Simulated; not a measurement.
Step 2 of the relaxation of Ge vacancy in germanium, charge 0: positions (Å) and forces (eV/Å). Computed with PBE, PAW (plane waves to 420 eV). 2×2×2 shifted k-points, no spin polarisation. The relaxation began from host sites, with small random moves.

```
63
Lattice="11.5200 0.0000 0.0000 0.0000 11.5200 0.0000 0.0000 0.0000 11.5200" Properties=species:S:1:pos:R:3:forces:R:3 pbc="T T T"
Ge     0.0145     2.8435     2.8441   -0.0677    0.0701    0.0533
Ge     1.3471     1.3590     1.3433   -0.1554   -0.2269   -0.1967
Ge     1.4383     4.3145     4.3125    0.0440   -0.0173   -0.0195
Ge     2.8408     0.0166     2.8440    0.0197   -0.0342    0.0118
Ge     2.8466     2.8552     0.0098    0.0405    0.0146   -0.0324
Ge     4.3106     1.4358     4.3134   -0.0193    0.0691   -0.0121
Ge     4.3151     4.3174     1.4398   -0.0290   -0.0166    0.0406
Ge    -0.0004    -0.0008     5.7620   -0.0152    0.0021   -0.0103
Ge    -0.0162     2.8399     8.6810    0.0257    0.0358   -0.0375
Ge     1.4346     1.4377     7.2116    0.0135    0.0070    0.0086
Ge     1.4345     4.3133    10.0788    0.0105   -0.0143    0.0076
Ge     2.8328    -0.0160     8.6820    0.0666    0.0511   -0.0436
Ge     2.8723     2.8744     5.7555    0.0121    0.0080    0.0239
Ge     4.3057     1.4334    10.0853   -0.0082    0.0279   -0.0202
Ge     4.3158     4.3175     7.2044    0.0196    0.0008   -0.0060
Ge     0.0026     5.7623     0.0009   -0.0179    0.0000   -0.0056
Ge    -0.0196     8.6778     2.8369    0.0303   -0.0093    0.0258
Ge     1.4375     7.2152     1.4354    0.0064    0.0046   -0.0013
Ge     1.4301    10.0845     4.3041    0.0183   -0.0110    0.0028
Ge     2.8706     5.7586     2.8709    0.0260    0.0177    0.0302
Ge     2.8407     8.6804    -0.0196    0.0185   -0.0254    0.0571
Ge     4.3147     7.2046     4.3176    0.0127   -0.0069    0.0007
Ge     4.3033    10.0848     1.4346    0.0071   -0.0067    0.0186
Ge    -0.0017     5.7602     5.7604    0.0151    0.0043    0.0052
Ge     0.0160     8.6785     8.6772   -0.0438   -0.0385   -0.0250
Ge     1.4382     7.2081     7.2059    0.0566    0.0262    0.0139
Ge     1.3259    10.1903    10.1913   -0.1941    0.1611    0.1763
Ge     2.8743     5.7671     8.6475    0.0013   -0.0110   -0.0295
Ge     2.8703     8.6511     5.7609    0.0112   -0.0124    0.0010
Ge     4.3107     7.2106    10.0839   -0.0103   -0.0075   -0.0574
Ge     4.3089    10.0845     7.2117   -0.0316   -0.0676    0.0027
Ge     5.7588    -0.0002     0.0019   -0.0032    0.0037   -0.0039
Ge     5.7518     2.8728     2.8738    0.0200    0.0208    0.0219
Ge     7.2077     1.4393     1.4388    0.0176   -0.0035   -0.0132
Ge     7.2001     4.3188     4.3146   -0.0037   -0.0026    0.0263
Ge     8.6741    -0.0155     2.8379   -0.0213    0.0254    0.0453
Ge     8.6799     2.8387    -0.0138   -0.0785    0.0896    0.0631
Ge    10.0838     1.4312     4.3054   -0.0219    0.0312    0.0070
Ge    10.0836     4.3111     1.4357   -0.0029   -0.0243    0.0148
Ge     5.7564    -0.0010     5.7602    0.0119   -0.0014    0.0142
Ge     5.7630     2.8715     8.6487   -0.0069    0.0056   -0.0138
Ge     7.2065     1.4347     7.2059    0.0224    0.0868    0.0201
Ge     7.2093     4.3131    10.0834    0.0090   -0.0408   -0.0641
Ge     8.6750     0.0125     8.6790   -0.0321   -0.0249   -0.0405
Ge     8.6465     2.8745     5.7609   -0.0070   -0.0129   -0.0083
Ge    10.1786     1.3352    10.1901    0.2161   -0.2154    0.1392
Ge    10.0842     4.3107     7.2088   -0.0764   -0.0229    0.0064
Ge     5.7605     5.7617    -0.0015    0.0078    0.0073    0.0114
Ge     5.7608     8.6506     2.8726   -0.0155   -0.0273    0.0090
Ge     7.2057     7.2090     1.4385    0.0194    0.0218    0.0587
Ge     7.2057    10.0825     4.3135    0.0130   -0.0490   -0.0340
Ge     8.6463     5.7647     2.8744   -0.0094   -0.0007   -0.0042
Ge     8.6744     8.6800     0.0142   -0.0540   -0.0825   -0.0685
Ge    10.0834     7.2095     4.3124   -0.0770    0.0081   -0.0156
Ge    10.1784    10.1843     1.3231    0.2111    0.2026   -0.1313
Ge     5.7588     5.7615     5.7612   -0.0039    0.0008   -0.0042
Ge     5.7531     8.6450     8.6477    0.0071    0.0058   -0.0272
Ge     7.2021     7.2044     7.2047   -0.0048   -0.0254   -0.0151
Ge     7.2058    10.0816    10.0815    0.0234    0.0037    0.0097
Ge     8.6475     5.7550     8.6462   -0.0032    0.0247   -0.0033
Ge     8.6440     8.6472     5.7557    0.0059   -0.0115    0.0159
Ge    10.0841     7.2114    10.0840   -0.0203    0.0198   -0.0126
Ge    10.0817    10.0822     7.2117   -0.0061   -0.0073    0.0141
```

The cell's energy here lies 0.11 eV above the relaxed end, reached after 5 steps.
